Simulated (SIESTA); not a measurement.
Worked example: self-consistent single point of a (110) slab of CdS (cut from a parent of space group no. 216; 8 atoms in the cell) in SIESTA.

Method: GGA PBE, numerical atomic orbitals DZP, PseudoDojo PBE standard norm-conserving potentials (rewritten from UPF to PSML) (SIESTA).

The change in words: vacuum of 5 angstrom (first run: 14 Å). Reference geometry:
```xyz
8
Lattice="5.7909 0.0000 0.0000 0.0000 4.0948 0.0000 0.0000 0.0000 20.1421" Properties=species:S:1:pos:R:3 pbc="T T T"
Cd     0.0000     1.0237     9.0474
Cd     2.8954     3.0711     7.0000
Cd     0.0000     1.0237    13.1421
Cd     2.8954     3.0711    11.0948
S      1.4477     1.0237     7.0000
S      4.3432     3.0711     9.0474
S      1.4477     1.0237    11.0948
S      4.3432     3.0711    13.1421
```

Reference input (self-consistent single point, DFT, GGA PBE, numerical atomic orbitals DZP, PseudoDojo PBE standard norm-conserving potentials (rewritten from UPF to PSML)): XC.functional = GGA; XC.authors = PBE; potentials = PseudoDojo PBE standard; PAO.BasisSize = DZP; PAO.EnergyShift = 0.01 Ry; MeshCutoff = 300 Ry; kgrid.MonkhorstPack = 4 6 1; OccupationFunction = FD; ElectronicTemperature = 0.02 eV; MaxSCFIterations = 150; SCF.Mixer.Method = Broyden; SCF.Mixer.Weight = 0.2. This run's input differs from it in these lines:

```diff
@@ -14,3 +14,3 @@
      0.000000000    7.738022189    0.000000000
-     0.000000000    0.000000000   38.063037457
+     0.000000000    0.000000000   21.055496666
 %endblock LatticeVectors
@@ -18,10 +18,10 @@
 %block AtomicCoordinatesAndAtomicSpecies
-     0.000000000    1.023696250    9.047404742  1
-     2.895450000    3.071088750    7.000001375  1
-     0.000000000    1.023696250   13.142090625  1
-     2.895450000    3.071088750   11.094787968  1
-     1.447725000    1.023696250    7.000001375  2
-     4.343175000    3.071088750    9.047404742  2
-     1.447725000    1.023696250   11.094787968  2
-     4.343175000    3.071088750   13.142090625  2
+     0.000000000    1.023696250    4.547398499  1
+     2.895450000    3.071088750    2.499995077  1
+     0.000000000    1.023696250    8.642093923  1
+     2.895450000    3.071088750    6.594790779  1
+     1.447725000    1.023696250    2.499995077  2
+     4.343175000    3.071088750    4.547398499  2
+     1.447725000    1.023696250    6.594790779  2
+     4.343175000    3.071088750    8.642093923  2
 %endblock AtomicCoordinatesAndAtomicSpecies
```

Output, abridged:

```
        iscf     Eharris(eV)        E_KS(eV)     FreeEng(eV)     dDmax    Ef(eV) dHmax(eV)
   scf:    1   -20235.377148   -20263.881237   -20263.881237  1.551292 -3.385592 12.516557
   scf:    2   -20281.826113   -20273.923047   -20273.923047  0.228260 -3.052177  6.382252
   scf:    3   -20278.164061   -20276.903464   -20276.903464  0.214869 -3.331128  0.613438
   scf:    4   -20276.946751   -20276.927339   -20276.927339  0.014778 -3.417676  0.449964
   scf:    5   -20276.954846   -20276.944855   -20276.944855  0.026536 -3.514363  0.094093
   [... 2 lines left out ...]
   scf:    8   -20276.946199   -20276.946143   -20276.946143  0.002065 -3.557359  0.009738
   scf:    9   -20276.946150   -20276.946147   -20276.946147  0.000354 -3.558964  0.002504
   scf:   10   -20276.946148   -20276.946148   -20276.946148  0.000125 -3.559573  0.000729
   scf:   11   -20276.946148   -20276.946148   -20276.946148  0.000039 -3.559686  0.000526
SCF Convergence by DM+H criterion
max |DM_out - DM_in|         :     0.0000390860
max |H_out - H_in|      (eV) :     0.0005264561
SCF cycle converged after 11 iterations

Using DM_out to compute the final energy and forces

siesta: E_KS(eV) =           -20276.9461

siesta: E_KS - E_eggbox =    -20276.9461

siesta: Atomic forces (eV/Ang):
     1    0.142796   -0.000000   -0.152275
     2   -0.983765    0.000000    0.884921
     3   -0.983972   -0.000000   -0.884556
     4    0.142656   -0.000000    0.151974
     5    0.565647    0.000000   -0.797794
     6    0.269546    0.000000   -0.449388
     7    0.269774   -0.000000    0.448906
     8    0.565831    0.000000    0.798228
   Tot   -0.011487   -0.000000    0.000016
   Max    0.983972
   Res    0.502129    sqrt( Sum f_i^2 / 3N )
   Max    0.983972    constrained

   [... lines left out ...]
siesta: FreeEng =    -20276.946148
siesta: Cell volume =        264.206679 Ang**3
siesta:          -6.98590574        -13.30379605  kBar
   [... lines left out ...]

mulliken: Qtot =      104.000

Mulliken Atomic Populations:
Atom #   charge [q] valence [e]  Species
     1     0.295873   19.704127  Cd
     2     0.368056   19.631944  Cd
     3     0.368060   19.631940  Cd
     4     0.295871   19.704129  Cd
     5    -0.372795    6.372795  S
     6    -0.291134    6.291134  S
     7    -0.291134    6.291134  S
     8    -0.372796    6.372796  S
 Total     0.000000
```

The run converged in 11 iterations. Against the reference run the free energy goes down by 2.5 meV/atom, the largest force goes from 1.356 to 1.323 eV/Å and the gap on the mesh goes from 1.386 to 1.301 eV.

The starting cell has typed, rounded lattice constants, without a prior relaxation at this level. The slab is cut from that crystal, and its faces are unrelaxed. Its lattice was rescaled by up to half a per cent. Spin polarisation is off, though cut faces can carry moments; a gap of a slab can lie between surface states. Values carry the incompleteness of an atom-centred basis. Forces in this geometry exceed 1 eV/Å.
